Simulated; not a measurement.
## BP-ML (1×1) on ZnO-ML (1×1), started at antiparallel, shifted by (1/3,2/3) (BP-ML is planar boron phosphide; facing P atop O, held by symmetry; ZnO-ML and BP-ML a predicted or substrate-bound sheet, here free; layers strained to one cell)

Methods: PBE+D3(BJ) (plane waves to 420 eV, PAW); PBE+D3(BJ) with spin-orbit coupling (plane waves to 420 eV, PAW); HSE06 (plane waves to 420 eV, PAW). Geometries and values that name no level are of the first. Values not marked SOC have no spin–orbit coupling; PBE gaps are too small against experiment. Its k-point mesh 12×12×1, Fermi–Dirac width 0.01 eV. HSE06 ran on meshes of its own (9×9×1); its edges and gaps are taken over the mesh and over extra points off it, mostly where PBE has its edges. A dipole correction is on.

```
Quantity                                                                                                         Result
---------------------------------------------------------------------------------------------------  ------------------
gap between facing atomic planes                                                                                 3.50 Å
step of the vacuum level across the stack (top less bottom)                                                    -0.03 eV
in-plane strain of BP-ML against the same sheet relaxed alone                                                    +2.0 %
interaction energy of the frozen layers                                                                    -15.8 meV/Å²
interaction energy without the D3 term at this geometry                                                     +2.6 meV/Å²
PBE gap over the mesh and listed points off it                                                          0.80 eV, direct
valence and conduction edges under the vacuum level of the lower face                                  5.15 and 4.35 eV
HSE06 gap at the same geometry                                                                                  1.28 eV
PBE+SOC gap at the same geometry                                                                                0.80 eV
valence and conduction offsets, upper less lower, from the shift of the potential inside the sheets  -0.03 and -0.74 eV
pair of offsets from the separate layers' vacuum levels                                              -0.11 and -0.81 eV
```

```yaml
crystal:
  lattice:
    - [3.27111, 0.00000, 0.00000]
    - [-1.63556, 2.83287, 0.00000]
    - [0.00000, 0.00000, 21.35000]
  atoms:
    - { symbol: Zn, position: [0.33333, 0.66667, 0.41817] }
    - { symbol: O, position: [0.66667, 0.33333, 0.41717] }
    - { symbol: B, position: [0.00000, 0.00000, 0.58241] }
    - { symbol: P, position: [0.66667, 0.33333, 0.58225] }
```
